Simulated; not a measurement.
System: O vacancy in tetragonal SrTiO3 (charge state +2). The step: one O atom jumps into the vacancy from a nearby O site; the atom moves 2.50 Å along (-0.02, 0.45, -0.01) of the unit cell; the moving atom starts with neighbours Ti at 1.90, Ti at 2.11 Å and ends with Ti at 1.94, Ti at 2.05 Å. A PBE band (plane-wave PAW, one k-point at (0.250, 0.250, 0.250), 80 host sites, 202 SCF runs with any check of the saddle's order, static, no finite-size correction) gives a forward barrier of 0.45 eV. The check of the saddle point's order was inconclusive. The charge state is imposed; whether it is stable for some Fermi level was not computed. Forms of the defect that were not tried may lie lower.

Single points at the band's start and saddle point can refine it. Rough cost of one point, in units of the band's mean SCF on the same machine:

```json
[
 {"Level": "PBE, a 2×2×2 k-point mesh shifted by half a step", "Cost of one point": "about 4"},
 {"Level": "r2SCAN at 500 eV, one k-point at (0.250, 0.250, 0.250)", "Cost of one point": "about 2"}
]
```

### Question
Which of these move the barrier by more than 0.1 eV, and how far does each move it?

### Answer
Not one does. PBE, a 2×2×2 k-point mesh shifted by half a step: 0.00 eV; r2SCAN at 500 eV, one k-point at (0.250, 0.250, 0.250): +0.04 eV. Each functional is compared with PBE at the same k-points.

The program is a quantum-chemistry and plane-wave code.
